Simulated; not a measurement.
# YN, response to strain

The reference is YN in the rock salt structure (space group Fm-3m, No. 225).

```
CELL_PARAMETERS angstrom
      0.00000     2.42806     2.42806
      2.42806     0.00000     2.42806
      2.42806     2.42806     0.00000
ATOMIC_POSITIONS crystal
  Y  0.50000 0.50000 0.50000
  N  0.00000 0.00000 0.00000
```

Strains are applied to the cell and any free atomic positions relax.

Level of theory: Kohn–Sham DFT with the PBEsol functional, run with PAW and 420 eV plane waves, no spin-orbit coupling.

```
isotropic strain (%)  pressure (GPa)
--------------------  --------------
-0.76                            4.1
0                                0.0
1.64                            -7.5
1.9                                ?
2.2                             -9.7
3.85                           -15.3
```

**Question.** Fit P = P₀ − Bδ + Cδ² with δ = (1 + ε)³ − 1 to the rows shown and predict the withheld row.

**Answer.** Least squares on the printed values gives P₀ = 0.1 GPa, B = 168 GPa, C = 335 GPa (largest residual 0.1 GPa); this predicts -8.6 GPa, and the run gives -8.6 GPa, in agreement.

Whether these cells are dynamically stable was not tested. The base started in Pnma and relaxed to Fm-3m at this level. All final runs are without spin polarisation.
